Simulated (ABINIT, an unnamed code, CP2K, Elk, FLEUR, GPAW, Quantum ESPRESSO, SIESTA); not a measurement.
# PbF4 (I4/mmm, 5 atoms in the cell) computed with different codes at matched settings

Self-consistent single point.

```
CELL_PARAMETERS angstrom
     -2.17509     2.17509     3.98494
      2.17509    -2.17509     3.98494
      2.17509     2.17509    -3.98494
ATOMIC_POSITIONS crystal
  Pb 0.00000 0.00000 0.00000
  F  0.74815 0.74815 0.00000
  F  0.25185 0.25185 0.00000
  F  0.50000 0.00000 0.50000
  F  0.00000 0.50000 0.50000
```

All programs got the same cell, k-point mesh and kind of occupations (some realise fixed ones as a very narrow smearing) (in the unnamed code's words: kpoints.mp_grid.grid = 6 6 6; scf.occupations.method = fixed); potentials, basis and cutoffs are each program's usual ones.

```csv
code,model,pressure (GPa),largest force (eV/Å),gap on the mesh (eV),k-points,cutoff
unnamed code,"PBEsol, PAW files made with PBE",-3.22,0.624,1.749,30,default
CP2K,"PBEsol, GPW, DZVP-MOLOPT-PBE-GTH basis, GTH-PBE potentials (POTENTIAL_UZH)",1.59,0.123,1.605,216,grid 550 Ry
FLEUR,"PBEsol, all-electron FLAPW (FLEUR), scalar-relativistic valence",–,0.716,1.795,30,Kmax 4.8 1/bohr
SIESTA,"GGA PBEsol, numerical atomic orbitals DZP, PseudoDojo PBEsol standard norm-conserving potentials (rewritten from UPF to PSML)",-2.50,0.087,1.516,132,grid 350 Ry
GPAW,"PBEsol, GPAW PAW datasets PBEsol (made by gpaw-setup)",–,0.733,1.776,30,950 eV
Quantum ESPRESSO,"PBEsol, GBRV 1.5 ultrasoft (PBESOL) pseudopotentials",-3.66,0.662,1.724,30,40 Ry
ABINIT,"PBEsol, norm-conserving pseudopotentials (PseudoDojo nc-sr-04 PBEsol standard)",-3.11,0.653,1.680,30,42 Ha
Elk,"PBEsol, all-electron FP-LAPW, Elk's shipped species files, default APW+lo basis",–,–,1.734,30,default
```

A dash marks a value that a program does not give, or that is left out as unsure.

Gaps are read on the mesh.

The spread over the programs that give each value: pressure within 5.25 GPa; largest force within 0.646 eV/Å; gap on the mesh within 0.279 eV.

The starting cell comes from a database of computed structures (which also holds hypothetical and non-ambient phases and stackings), without a prior relaxation at this level. Its lattice was rescaled by a random factor within 2.5 % of one. On the unnamed code's run: Spin-orbit coupling is off.

Task: Why do the programs differ, and what cannot be compared?

Result: Differences of this kind can come from the potentials, where these differ, and from what each basis and cutoff leave unconverged. The valence holds different numbers of electrons (unnamed code 42, CP2K 32, FLEUR 42, SIESTA 42, GPAW 42, Quantum ESPRESSO 42, ABINIT 42). The zero of total energies and Fermi levels follows the potentials and each program's conventions, so they are not compared here. CP2K and SIESTA use small atom-centred bases, whose incompleteness enters pressures, forces and empty levels differently from a plane-wave cutoff. FLEUR and Elk treat all electrons, but the usual bases taken here (sphere radii, linearisation, local orbitals, empty states) were not tested for convergence, so the values are no reference for the others. The unnamed code's pressure is given at a fixed set of plane waves, as the other plane-wave codes print theirs; with its correction for the finite basis it is -2.81 GPa (the shift of 0.41 GPa shows how far the cutoff is from converged). The pressure of GPAW is left out: its cutoff lies under the one at which its stress was checked. The programs reduce the same mesh by symmetry to different extents, which changes the work and not the result. In the pressure, CP2K (by 4.81) lies more than 1 GPa from the median of the plane-wave programs. In the gap, CP2K (by 0.132) and SIESTA (by 0.221) lie more than 0.12 eV from the median of the plane-wave programs. In the force vectors, CP2K (by 0.780) and SIESTA (by 0.571) lie more than 0.08 eV/Å from the median of the plane-wave programs.

Keys are those of the unnamed code.
